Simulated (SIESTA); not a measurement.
**Worked example: self-consistent single point of CdSe (R3m, 2 atoms in the cell) in SIESTA**

Method: LDA PW92, numerical atomic orbitals DZP, PseudoDojo LDA standard norm-conserving potentials (rewritten from UPF to PSML) (SIESTA).

The input file:

```
# files in the folder: Cd.psml Se.psml (PseudoDojo LDA standard)
SystemName  CdSe
SystemLabel CdSe

NumberOfAtoms                2
NumberOfSpecies              2
%block ChemicalSpeciesLabel
  1 48 Cd
  2 34 Se
%endblock ChemicalSpeciesLabel
LatticeConstant              1.0 Ang
%block LatticeVectors
     0.000000000    3.040125000    3.040125000
     3.040125000    0.000000000    3.040125000
     3.040125000    3.040125000    0.000000000
%endblock LatticeVectors
AtomicCoordinatesFormat      Ang
%block AtomicCoordinatesAndAtomicSpecies
     0.028869027    0.028869027    0.028869027  1
     1.520062500    1.520062500    1.520062500  2
%endblock AtomicCoordinatesAndAtomicSpecies

XC.functional                LDA
XC.authors                   PW92
PAO.BasisSize                DZP
PAO.EnergyShift              0.005 Ry
MeshCutoff                   400 Ry
%block kgrid.MonkhorstPack
    6   0   0  0.0
    0   6   0  0.0
    0   0   6  0.0
%endblock kgrid.MonkhorstPack
OccupationFunction           FD
ElectronicTemperature        0.01 eV

MaxSCFIterations             150
SCF.Mixer.Method             Pulay
SCF.Mixer.Weight             0.25
SCF.Mixer.History            8
SCF.DM.Tolerance             1.0E-05
Diag.ParallelOverK           true
WriteForces                  true
```

Log, with long lists cut:

```
reinit: Reading from file input.fdf

reinit: System Name: CdSe
reinit: System Label: CdSe

coor:   Atomic-coordinates input format  =     Cartesian coordinates
coor:                                          (in Angstroms)

siesta: Atomic coordinates (Bohr) and species
siesta:      0.05455   0.05455   0.05455  1        1
siesta:      2.87250   2.87250   2.87250  2        2

siesta: System type = bulk

initatomlists: Number of atoms, orbitals, and projectors:      2    37    36

siesta: ******************** Simulation parameters ****************************
redata: Spin configuration                          = none
redata: Time-Reversal Symmetry                      = T
redata: Number of Atomic Species                    =        2
redata: Mesh Cutoff                                 =   400.0000 Ry
redata: Net charge of the system                    =     0.0000 |e|
redata: Min. number of SCF Iter                     =        0
redata: Max. number of SCF Iter                     =      150
redata: SCF convergence failure will abort job
redata: SCF mix quantity                            = Hamiltonian
redata: Mix DM or H after convergence               =   F
redata: Recompute H after scf cycle                 =   F
redata: Mix DM in first SCF step                    =   T
redata: No kicks to SCF
redata: DM Mixing Weight for Kicks                  =     0.5000
redata: Require Harris convergence for SCF          =   F
redata: Harris energy tolerance for SCF             =     0.000100 eV
redata: Require DM convergence for SCF              =   T
redata: DM tolerance for SCF                        =     0.000010
redata: Require EDM convergence for SCF             =   F
redata: EDM tolerance for SCF                       =     0.001000 eV
redata: Require H convergence for SCF               =   T
redata: Hamiltonian tolerance for SCF               =     0.001000 eV
redata: Require (free) Energy convergence for SCF   =   F
redata: (free) Energy tolerance for SCF             =     0.000100 eV
redata: Using DFT-D3 dispersion                     =   F
redata: Using Saved Data (generic)                  =   F
redata: Method of Calculation                       = Diagonalization
redata: Electronic Temperature                      =   116.0452 K
redata: Number of TDED substeps                     =        3
redata: Dynamics option                             = Single-point calculation
redata: Save all siesta data in one NC              =   F
redata: ***********************************************************************

%block SCF.Mixers
  Pulay
%endblock SCF.Mixers

%block SCF.Mixer.Pulay
  # Mixing method
  method pulay
  variant stable

  # Mixing options
  weight 0.2500
  weight.linear 0.2500
  history 8
%endblock SCF.Mixer.Pulay

DM_history_depth set to one: no extrapolation allowed by default for geometry relaxation
Size of DM history Fstack: 1
Total number of electrons:    36.000000
Total ionic charge:    36.000000

* ProcessorY, Blocksize:    1  38

* Orbital distribution balance (max,min):    37    37

k-point displ. along   1 input, could be:     0.00    0.50
k-point displ. along   2 input, could be:     0.00    0.50
k-point displ. along   3 input, could be:     0.00    0.50
 Kpoints in:          144 . Kpoints trimmed:          132

siesta: k-grid: Number of k-points = 132
siesta: k-points from Monkhorst-Pack grid
siesta: k-cutoff (effective) =    12.898 Ang
siesta: k-point supercell and displacements
siesta: k-grid:     6     0     0      0.000
siesta: k-grid:     0     6     0      0.000
siesta: k-grid:     0     0     6      0.000

diag: Algorithm                                     = D&C
diag: Parallel over k                               =   F
diag: Use parallel 2D distribution                  =   F
diag: Parallel block-size                           = 38
diag: Parallel distribution                         =     1 x     1
diag: Used triangular part                          = Lower
diag: Absolute tolerance                            =  0.100E-15
diag: Orthogonalization factor                      =  0.100E-05
diag: Memory factor                                 =  1.0000

superc: Internal auxiliary supercell:     5 x     5 x     5  =     125
superc: Number of atoms, orbitals, and projectors:    250   4625   4500

                        Single-point calculation

superc: Internal auxiliary supercell:     5 x     5 x     5  =     125
superc: Number of atoms, orbitals, and projectors:    250   4625   4500

outcell: Unit cell vectors (Ang):
        0.000000    3.040125    3.040125
        3.040125    0.000000    3.040125
        3.040125    3.040125    0.000000

outcell: Cell vector modules (Ang)   :    4.299386    4.299386    4.299386
outcell: Cell angles (23,13,12) (deg):     60.0000     60.0000     60.0000
outcell: Cell volume (Ang**3)        :     56.1959
new_DM -- step:     1
Initializing Density Matrix...

Attempting to read DM from file... Failed...
DM filled with atomic data:

InitMesh: MESH = 48 x 48 x 48 = 110592
InitMesh: Mesh cutoff (required, used) =   400.000   516.729 Ry

stepf: Fermi-Dirac step function

        iscf     Eharris(eV)        E_KS(eV)     FreeEng(eV)     dDmax    Ef(eV) dHmax(eV)
   scf:    1    -8058.887695    -8064.855910    -8064.855910  1.467740 -4.074967  9.853117
   scf:    2    -8067.587784    -8066.438080    -8066.438080  0.224254 -4.437743  3.826956
   scf:    3    -8066.799790    -8066.686973    -8066.686973  0.129187 -4.403885  0.523835
   scf:    4    -8066.681804    -8066.686374    -8066.686374  0.033067 -4.471069  0.467947
   scf:    5    -8066.689110    -8066.687794    -8066.687794  0.004096 -4.432830  0.352910
   scf:    6    -8066.689547    -8066.689567    -8066.689567  0.019586 -4.504658  0.110656
   scf:    7    -8066.689831    -8066.689761    -8066.689761  0.005255 -4.542828  0.010857
   scf:    8    -8066.689764    -8066.689763    -8066.689763  0.000275 -4.540729  0.004407
   scf:    9    -8066.689763    -8066.689763    -8066.689763  0.000175 -4.539441  0.000263
mix: Pulay -- inversion failed, > SVD [rank/size] 4 / 7
   scf:   10    -8066.689763    -8066.689763    -8066.689763  0.000011 -4.539357  0.000004
mix: Pulay -- inversion failed, > SVD [rank/size] 4 / 7
   scf:   11    -8066.689763    -8066.689763    -8066.689763  0.000000 -4.539358  0.000003

SCF Convergence by DM+H criterion
max |DM_out - DM_in|         :     0.0000001180
max |H_out - H_in|      (eV) :     0.0000026434
SCF cycle converged after 11 iterations

Using DM_out to compute the final energy and forces

siesta: E_KS(eV) =            -8066.6898

siesta: E_KS - E_eggbox =     -8066.6898

siesta: Atomic forces (eV/Ang):
     1   -0.176755   -0.176755   -0.176755
     2    0.175695    0.175695    0.175695
   Tot   -0.001060   -0.001060   -0.001060
   Max    0.176755
   Res    0.176226    sqrt( Sum f_i^2 / 3N )
   Max    0.176755    constrained

Stress tensor Voigt[x,y,z,yz,xz,xy] (kbar):       15.50       15.50       15.50       -6.25       -6.25       -6.25
(Free)E + p*V (eV/cell)    -8067.2336
Target enthalpy (eV/cell)    -8066.6898

siesta: Program's energy decomposition (eV):
siesta: Ebs     =     -1332.141929
siesta: Eions   =     10383.168502
siesta: Ena     =      1071.486854
siesta: Ekin    =      3806.606063
siesta: Enl     =     -1284.872580
siesta: Eso     =         0.000000
siesta: Edftu   =         0.000000
siesta: DEna    =        26.926498
siesta: DUscf   =         0.718326
siesta: DUext   =         0.000000
siesta: Ex      =     -1206.779869
siesta: Ec      =       -97.606552
siesta: Exc     =     -1304.386422
siesta: Eharris =     -8066.689763
siesta: Etot    =     -8066.689763
siesta: FreeEng =     -8066.689763

siesta: Atomic forces (eV/Ang):
siesta:      1   -0.176755   -0.176755   -0.176755
siesta:      2    0.175695    0.175695    0.175695
siesta: ----------------------------------------
siesta:    Tot   -0.001060   -0.001060   -0.001060

siesta: Stress tensor (static) (eV/Ang**3):
siesta:     0.009677   -0.003903   -0.003903
siesta:    -0.003903    0.009677   -0.003903
siesta:    -0.003903   -0.003903    0.009677

siesta: Cell volume =         56.195859 Ang**3

siesta: Pressure (static):
siesta:                Solid            Molecule  Units
siesta:          -0.00010539         -0.00015633  Ry/Bohr**3
siesta:          -0.00967686         -0.01435310  eV/Ang**3
siesta:         -15.50403332        -22.99620892  kBar
```

The run converged in 11 iterations.

The starting cell has typed, rounded lattice constants, without a prior relaxation at this level. Its lattice was rescaled by up to half a per cent. One atom was moved a little off its site on purpose. Values carry the incompleteness of an atom-centred basis.
